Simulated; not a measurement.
Base system: GaN in the wurtzite structure (space group P6_3mc, No. 186; a = 3.218 Å, c = 5.243 Å).

Level of theory: DFT with PBE, PAW potentials and a 420 eV plane-wave cutoff, no spin-orbit coupling.

One change was made to it. Results:

```json
[
 {"quantity": "band gap", "base": "1.71 eV", "after": "zero"},
 {"quantity": "shortest interatomic distance", "base": "3.718 bohr", "after": "4.044 bohr"}
]
```

**Question.** Name the change that was made.
A. Ga → B
B. N → B
C. Ga → Al

**Answer.** B, N → B. For comparison, the band gap in the other runs: Ga → B gives 5.23 eV; Ga → Al gives 4.03 eV.

No phonon test of stability was made. As relaxed here, GaB is a hypothetical phase, not in the database extracts checked. The final runs are not spin-polarised. GaB (to P6_3/mmc) changed shape or symmetry markedly on relaxing and may have left the parent's structure type.
